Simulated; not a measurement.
A run: CdS with a change (biaxial strain −0.91 %, plane normal [001], relaxed out of plane); plane-wave PAW DFT at the PBEsol level (420 eV), no SOC, earlier PAW set.

Input:

Input:
```yaml
crystal:
  lattice:
    - [4.0812878795, 0, 0]
    - [0, 4.0812878795, 0]
    - [2.0406439397, -2.0406439397, 2.9256607219]
  atoms:
    - { symbol: S, position: [0.25, 0.25, 0.5] }
    - { symbol: Cd, position: [0, 0, 0] }
basis: { ecutwfc: 420, ecutrho_ratio: 4, xc_grid: 2, fft_grid_basis: typed }
kpoints: { mp_grid: { grid: [10, 10, 10] } }
hamiltonian:
  xc: pbesol
  dispersion: none
  pseudopotentials: { paw: { folder: ./paw }, kind: paw }
scf: { occupations: { method: fermi_dirac, width: 0.05 } }
relax: { f_tol: 0.005, max_steps: 50, cell: { stress_tol: 0.01, fix: [a, b, gamma] } }
output: { forces: true, stress: true }
checkpoint: { write: state.ck, write_every: 1000 }
```

Output (explanatory and most iteration lines left out):

```
Relaxation: its limit of steps is 50 (relax.max_steps)
Pseudopotential: S, paw, valence charge 6
Pseudopotential: Cd, paw, valence charge 20
Crystal: 2 atoms, lattice volume = 48.732 Å³
Basis set: ecut = 420 eV, 941 PW (Γ), exchange–correlation on 60×60×60 points (8 copies of the dense FFT grid, shifted against one another)
Bands: 17, of which v1, the nominal top of the filled ones, is band 13 counted from 1 (12 counted from 0)
Symmetry: 8 space group operations
Space group: I-4m2 (ITA 119), of the structure as read, at distance tolerance 3.7e-5 Å
k-points: 102 of 1000 (time reversal used)
Functional: x = pbesol(κ = 0.804, μ = 0.12345679012345678), c = pbesol(β = 0.046)
SCF iter   1: F=—  HF=-9070.344603 eV  |F-HF|=—  |Δ(HF+E_count)|=         —  Δρ=2.54e-2  dr2=2.47e-1  ethr=3.10e-3  ⟨swp⟩=5.7  Hψ=9600  notcnv=0
SCF iter   2: F=—  HF=-9070.288936 eV  |F-HF|=—  |Δ(HF+E_count)|=   5.57e-2  Δρ=1.12e-2  dr2=3.06e-2  ethr=9.50e-4  ⟨swp⟩=2.3  Hψ=3783  notcnv=0
SCF 1 converged in 7 iterations: F = -9070.287164 eV  dr2 = 5.23e-9
relax step   1: F+E_penalty+E_count = -9070.28716419 eV  Δ(F+E_penalty+E_count) = +0.000e0 eV  max|allowed force component| = 9.714e-17 eV/Å  Δτ_max = 0.0000 Å  P = +0.865 GPa  Ω = 48.732 Å³  fix = [a, b, gamma]  reactions: a +0.952, b +0.952 GPa  (7 SCF iters, dr2 threshold 1.00e-7 eV, accepted)
[... steps on the carried basis left out ...]
relax step   3: F+E_penalty+E_count = -9070.28801990 eV  Δ(F+E_penalty+E_count) = -4.762e-5 eV  max|allowed force component| = 1.874e-16 eV/Å  Δτ_max = 0.0000 Å  P = +0.301 GPa  Ω = 49.156 Å³  energy of the carried Pulay correction = -5.794e-5 eV  fix = [a, b, gamma]  reactions: a +0.451, b +0.451 GPa  (4 SCF iters, dr2 threshold 8.06e-8 eV, accepted)
Crystal: 2 atoms, lattice volume = 49.156 Å³
SCF iter   1: F=—  HF=-9070.288049 eV  |F-HF|=—  |Δ(HF+E_count)|=         —  Δρ=4.63e-5  dr2=3.73e-8  ethr=2.10e-7  ⟨swp⟩=4.0  Hψ=14750  notcnv=0
SCF iter   2: F=—  HF=-9070.288073 eV  |F-HF|=—  |Δ(HF+E_count)|=   2.35e-5  Δρ=2.30e-5  dr2=8.29e-9  ethr=1.43e-10  ⟨swp⟩=2.9  Hψ=3573  notcnv=0
SCF 4 converged in 6 iterations: F = -9070.288076 eV  dr2 = 2.45e-13
SCF converged after 6 iterations
Free energy (F): -9070.288076 eV
Internal energy: -9070.288076 eV  (E = F + TS)
E sigma→0 (E₀):  -9070.288076 eV
Entropy (-TS):   -0.000000 eV (-0.000 meV/atom)
Fermi energy:    7.498370 eV
--- Forces (eV/Å), atoms counted from 1 ---
  atom   1  S      0.00000000     0.00000000     0.00000000
  atom   2  Cd    -0.00000000     0.00000000    -0.00000000
--- Stress (GPa, compression-positive) ---
        0.450820       0.000000       0.000000
        0.000000       0.450820      -0.000000
        0.000000      -0.000000       0.002402
  P = ⅓ Tr σ = 0.3013 GPa (3.013 kbar)
--- Relaxed structure (3 steps of the walk, 3 accepted, 1 SCFs on fresh bases) ---
  cell:  # Å, volume = 49.1557 Å³
    - [4.0812878795, 1.4899732059301825e-22, 3.487491441015332e-11]
    - [1.4899566222910524e-22, 4.0812878795, -3.487491324634077e-11]
    - [2.0406439397247826, -2.0406439397247826, 2.9510676189769525]
  atoms:
    - { symbol: S, position: [0.24999999999999997, 0.25, 0.5000000000000001] }
    - { symbol: Cd, position: [1.6778319540607036e-34, 1.2950841650634551e-33, -4.299449302025388e-34] }
```

No phonon test of stability was made. The cell was made from CdS in the zinc blende structure (space group F-43m, No. 216) by this change: biaxial strain −0.91 %, plane normal [001], relaxed out of plane.
